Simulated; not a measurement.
The parent structure is SnSe$_{2}$ in the CdI2 type structure (space group P-3m1, No. 164; a = 3.840 Å, c = 6.007 Å; layered, stacked along the Cartesian z axis). Axes: x lies along a and z along c of the hexagonal cell.

The values are results of an electronic-structure code, PBE-D3(BJ), PAW, cutoff 420 eV, scalar-relativistic without spin-orbit coupling, not measurements.

Before the change:

The band gap is 0.36 eV.

Now apply this change: a pure shear with ε_xz = ε_zx = 0.0143; the atoms relax in the strained cell.

Problem. What does the calculation give for the energy relative to the base after the change?

Solution. The energy rises by 0.7 meV/atom.

Problem. What does the calculation give for the band gap after the change?

Solution. The band gap falls by 0.01 eV to 0.35 eV.

Problem. What happens to the stress?

Solution. The stress (xx, yy, zz, yz, xz, xy; compression positive) is (0.01, 0.02, 0.04, -0.03, -0.31, 0.06) GPa.

No phonon test of stability was made.
